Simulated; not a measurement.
Start from TaN in the rock salt structure (space group Fm-3m, No. 225; a = 4.416 Å; relaxed with 0.1 eV smearing). Axes: x, y, z lie along the cube axes.

Calculations: PBE (PAW; 420 eV plane waves; no SOC), earlier PAW set.

Strains are applied to the cell and any free atomic positions relax; under biaxial strain the out-of-plane vector relaxes too.

One change was made to it. Results:

| quantity | base | after |
|---|---|---|
| shortest interatomic distance | 2.208 Å | 2.196 Å |
| energy relative to the base (free energy F) | 0 meV/atom | +3.9 meV/atom |

Problem. Name the change that was made.
A. isotropic strain −5.56 %
B. biaxial strain −3.63 %, plane normal [001], relaxed out of plane
C. biaxial strain +0.36 %, plane normal [001], relaxed out of plane
D. strain tensor (xx, yy, zz, yz, xz, xy) = (+0.34, +0.94, −0.56, −0.79, −0.34, −0.82) %
E. tensor shear ε_xy = −1.25 %

Solution. D, strain tensor (xx, yy, zz, yz, xz, xy) = (+0.34, +0.94, −0.56, −0.79, −0.34, −0.82) %. For comparison, the energy relative to the base in the other runs: isotropic strain −5.56 % gives +0.375 eV/atom; tensor shear ε_xy = −1.25 % gives +1.4 meV/atom; biaxial strain +0.36 %, plane normal [001], relaxed out of plane gives +0.7 meV/atom; biaxial strain −3.63 %, plane normal [001], relaxed out of plane gives +80 meV/atom.

No phonon test of stability was made. The final runs are not spin-polarised. This is not the structure that TaN has at room temperature and ambient pressure.
